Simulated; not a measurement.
Cell and atoms of amorphous hafnium silicate (Si$_{20}$O$_{47}$Hf$_{4}$): The frame is taken from the quench, at a set temperature of 300 K (mean kinetic temperature of the stretch 323 K), run with the CHGNet potential and a short-range wall. O atoms were pushed apart under 1.9 Å during the dynamics, to hinder bonds among them. The volume is set by the preparation, not predicted. It is a model cell: composition and starting density were chosen by hand, and all elements were melted together. Formal charges leave 2 electrons over. The stretch lasted under a few ps.

```xyz
71
Lattice="10.1741 0.0000 0.0000 0.0000 10.1741 0.0000 0.0000 0.0000 10.1741" Properties=species:S:1:pos:R:3 pbc="T T T"
Si     8.0608     8.0618     5.5253
Si     3.1647     8.1268     1.4996
Si     2.8689     4.2945     5.1395
Si     9.2995     6.7228     1.1893
Si     9.6972     0.5257     6.3430
Si     9.5049     5.6551     3.9519
Si     8.5318     3.3927     5.9048
Si     5.4133     9.9644     0.4568
Si     4.6863     1.7424     8.3027
Si     2.3652     3.8434     8.0933
Si     9.6514     1.9045     1.3287
Si     2.2045     6.9330     4.1931
Si     0.6452     9.4792     2.0740
Si     4.6152     0.2156     5.4987
Si     1.8147     9.8200     4.8148
Si     5.7661     4.0962     4.7238
Si     1.8114     5.7481     0.1781
Si     9.8444     2.3794     8.4587
Si     5.1174     2.4917     1.8925
Si     2.2590     3.4162     2.1913
O      6.9343     5.3394     8.8649
O      5.8224     5.7231     4.8053
O      3.1356     7.2415     2.8504
O      1.1798     0.4385     6.0709
O      2.4794     4.7761     1.3343
O      1.2416     2.7068     8.6246
O      4.4770     0.7804     7.0498
O     10.0181     8.1092     1.8613
O      6.9152     3.4112     5.6507
O      4.4404     0.8156     9.7468
O      9.3083     4.2622     4.8352
O      2.0096     8.2428     5.0622
O      0.0258     0.3746     1.0330
O      9.0412     1.7992     5.5271
O      3.1951     6.0291     5.1406
O      6.4889     9.2972     9.7370
O      2.1651     3.7038     3.8200
O      0.7401    10.0144     3.5812
O      2.1020     5.2323     8.8446
O      0.7589     2.8384     1.7625
O      3.2560     0.3550     4.6413
O      3.7912     3.0630     8.5185
O      5.7363     3.2225     0.5658
O      9.5762     0.8986     7.9548
O      4.6360     8.7494     1.2810
O      7.3980     8.9383     4.2815
O      9.0658     9.2516     6.1825
O      9.1498     2.4799     9.9692
O      8.9114     3.4550     7.5378
O      8.1477     7.0708     0.1849
O      2.6415     7.1288     0.3430
O      4.9596     7.0654     8.1227
O      8.4162     1.8365     2.3080
O      5.7513     0.9041     1.8139
O      3.4787     2.4171     2.0107
O      4.8917     8.8014     5.5927
O      8.8363     6.7557     4.9996
O      8.7972     5.8035     2.5238
O      5.8421     1.0846     4.6976
O      5.7171     3.2498     3.2488
O      7.1168     7.6041     6.8443
O      2.0045     4.0658     6.4674
O      6.1979     2.2868     8.3159
O      4.3135     3.6049     5.3264
O      2.2298     9.3953     1.6245
O      0.1999     5.8116     0.3902
O      0.9099     6.0060     3.8997
Hf     5.1905     7.0113     6.1956
Hf     6.7747     7.3760     8.9635
Hf     7.1635     0.5532     3.4294
Hf     7.1596     3.5319     9.4350
```

Calculation: PBE, scalar-relativistic without spin-orbit coupling (plane waves to 420 eV, PAW). Sampling: the zone centre alone; Fermi-Dirac width 0.02 eV; no spin polarisation.

Problem. What static pressure (without the ions' kinetic part) does the frame have on this sampling and cutoff?

Solution. 1.04 GPa

Problem. Predict the force on each atom.

Solution. 
| atom | Fx | Fy | Fz |
|---|---|---|---|
| Si1 | 0.72 | 2.10 | -0.12 |
| Si2 | 0.83 | -0.40 | -0.25 |
| Si3 | 0.79 | 0.79 | -0.21 |
| Si4 | 0.11 | 1.02 | 1.60 |
| Si5 | 1.17 | 0.38 | 0.69 |
| Si6 | -0.87 | 0.75 | 2.37 |
| Si7 | -0.61 | -2.84 | -0.27 |
| Si8 | -2.48 | 1.09 | 0.89 |
| Si9 | 0.34 | -1.53 | 2.36 |
| Si10 | -0.06 | -2.32 | -0.32 |
| Si11 | 1.40 | -0.68 | -0.02 |
| Si12 | 1.34 | -0.43 | -1.58 |
| Si13 | 0.92 | 0.20 | -1.97 |
| Si14 | 1.62 | 1.11 | 0.32 |
| Si15 | -0.35 | 1.25 | -0.02 |
| Si16 | -0.48 | -0.95 | -1.22 |
| Si17 | 0.94 | -0.01 | 0.91 |
| Si18 | 0.86 | 0.41 | 0.06 |
| Si19 | 0.35 | 1.20 | -0.09 |
| Si20 | -2.17 | 0.39 | 0.42 |
| O21 | 0.01 | -0.85 | 0.11 |
| O22 | 0.74 | -1.24 | -0.43 |
| O23 | -0.82 | -0.50 | 1.72 |
| O24 | -1.55 | -0.04 | 0.33 |
| O25 | -0.15 | -0.18 | -0.31 |
| O26 | 0.07 | 0.92 | -0.48 |
| O27 | -0.55 | -0.35 | -1.34 |
| O28 | -0.54 | -1.81 | -0.15 |
| O29 | 1.03 | 0.56 | 0.39 |
| O30 | 0.44 | 0.10 | -0.87 |
| O31 | 0.72 | 1.30 | -1.27 |
| O32 | -0.69 | 0.25 | 0.67 |
| O33 | -0.52 | 1.10 | -0.07 |
| O34 | -0.40 | 0.15 | 0.04 |
| O35 | -0.18 | -1.80 | 0.44 |
| O36 | 1.60 | -1.02 | -1.02 |
| O37 | -0.06 | 0.20 | -0.34 |
| O38 | -0.20 | 0.27 | 1.06 |
| O39 | 0.20 | 0.01 | -0.20 |
| O40 | 0.29 | -0.06 | 0.17 |
| O41 | -0.23 | 0.39 | -0.71 |
| O42 | -2.23 | 1.75 | -1.11 |
| O43 | 0.07 | 0.35 | 1.20 |
| O44 | -0.10 | -0.71 | -0.60 |
| O45 | 0.58 | 0.19 | -0.55 |
| O46 | 0.41 | -0.50 | 0.17 |
| O47 | -0.51 | -1.47 | -0.29 |
| O48 | -0.99 | 0.84 | 0.11 |
| O49 | 0.07 | 0.27 | 0.72 |
| O50 | -0.06 | 0.42 | 0.52 |
| O51 | -0.39 | 0.01 | -0.80 |
| O52 | -0.21 | -0.26 | -0.11 |
| O53 | -0.89 | -0.16 | 0.83 |
| O54 | 0.00 | -0.22 | -0.13 |
| O55 | 1.35 | -0.77 | -0.60 |
| O56 | -0.21 | 0.07 | -0.19 |
| O57 | 0.22 | 0.03 | -0.13 |
| O58 | 0.15 | 0.04 | -1.19 |
| O59 | -1.88 | -1.43 | 1.34 |
| O60 | 0.37 | 0.68 | -0.43 |
| O61 | 0.61 | 0.05 | -0.87 |
| O62 | 0.00 | -0.39 | 1.73 |
| O63 | 1.22 | 0.11 | -0.56 |
| O64 | 0.21 | 0.23 | 0.63 |
| O65 | -1.47 | 0.74 | 0.15 |
| O66 | 0.79 | -0.03 | -0.22 |
| O67 | 0.27 | 0.46 | -0.24 |
| Hf68 | -0.81 | 0.46 | 0.66 |
| Hf69 | -0.41 | 0.05 | -0.82 |
| Hf70 | 0.97 | -0.43 | -0.46 |
| Hf71 | -0.69 | 0.73 | -0.04 |
(forces in eV/Å)
